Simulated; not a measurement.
Consider the strain energy of CuI, cell A over cell B. The value is E(A) − E(B), in meV per atom.

A: CuI (wurtzite, P6₃mc), 4 atoms in the cell, strained: lattice held at the given values; this is a cell whose start was taken from, or built on, an entry of a structure database, and that this text hasn't matched to a measured one; spin state with PBE: run without spin, k-point mesh 8×8×5 on the run's own vectors.
```xyz
4
Lattice="4.4134 0.0000 0.0000 -2.2067 3.8222 0.0000 0.0000 0.0000 6.8486" Properties=species:S:1:pos:R:3 pbc="T T T"
Cu     2.2067     1.2741     6.0259
Cu     0.0000     2.5481     2.6016
I      2.2067     1.2741     3.3910
I      0.0000     2.5481    -0.0333
```

B: CuI (wurtzite, P6₃mc), 4 atoms in the cell, strained: lattice held at the given values; this is a cell whose start was taken from, or built on, an entry of a structure database, and that this text hasn't matched to a measured one; spin state with PBE: run without spin, k-point mesh 8×8×4 on the run's own vectors.
```yaml
crystal:
  lattice:
    - [4.24370, 0.00000, 0.00000]
    - [-2.12185, 3.67515, 0.00000]
    - [0.00000, 0.00000, 6.98836]
  atoms:
    - { symbol: Cu, position: [0.66667, 0.33333, 0.87375] }
    - { symbol: Cu, position: [0.33333, 0.66667, 0.37375] }
    - { symbol: I, position: [0.66667, 0.33333, 0.50125] }
    - { symbol: I, position: [0.33333, 0.66667, 0.00125] }
```

All numbers come from an electronic-structure code, plane waves with PAW, its PAW set soft_1, cutoff 420 eV, 500 eV for r2SCAN. The structures are at rest with PBE, within the held lattices; other levels are single points on them. HSE06 runs on coarser k-point meshes, mended by the PBE difference between the two meshes. Neutral cells; Fermi-Dirac smearing of at most 0.05 eV in the solids, energies taken to zero width. The lattices are those relaxed with PBE or held as stated, so at other levels the solids can be strained, which adds to the spread. A dispersion term (D3(BJ), or D4 for r2SCAN) was computed beside these levels and is taken off wherever the name lacks it. Space groups of crystals are read within 0.01 Å. Static lattices, no vibrational contributions. The runs are scalar-relativistic, without spin-orbit coupling. No Hubbard U is applied.

Levels: PBE, LDA, PBEsol, r2SCAN, HSE06, HSE06+D3(BJ).

Problem. Do the levels agree on which is lower?

Solution. CuI (wurtzite, P6₃mc) (B): PBE (8), LDA (56), PBEsol (37), r2SCAN (21), HSE06 (4), HSE06+D3(BJ) (31) (values in meV/atom; within 2 meV/atom of zero counts as too close to call). The levels shown span 52 meV/atom, from HSE06 (4) to LDA (56).
